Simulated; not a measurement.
Start from SrO in the rock salt structure (space group Fm-3m, No. 225; a = 5.195 Å).

The values are results of plane-wave PAW DFT at the PBE level (unnamed code 420 eV), no spin-orbit coupling, not measurements.

Base values:

* **Smallest direct gap**: 3.42 eV
* **Shortest interatomic distance**: 2.597 Å

The change: a hydrostatic pressure of 1.5 GPa.

**Question.** Estimate the effect on the smallest direct gap.

**Answer.** The smallest direct gap drops by 0.017 eV to 3.41 eV.

**Question.** What happens to the shortest interatomic distance?

**Answer.** The shortest interatomic distance falls by 0.0147 Å to 2.583 Å.

**Question.** The fundamental gap is indirect, from Γ to X, and differs from the smallest direct gap, which lies at X. Predict the mean deformation potential ΔEg/Δln V of the indirect gap between the two states.

**Answer.** The mean deformation potential ΔEg/Δln V of the indirect Γ–X gap amounts to +0.4 eV.

Load acts through the strain it causes; cell and atoms are relaxed under it. Stability against distortions was not tested.
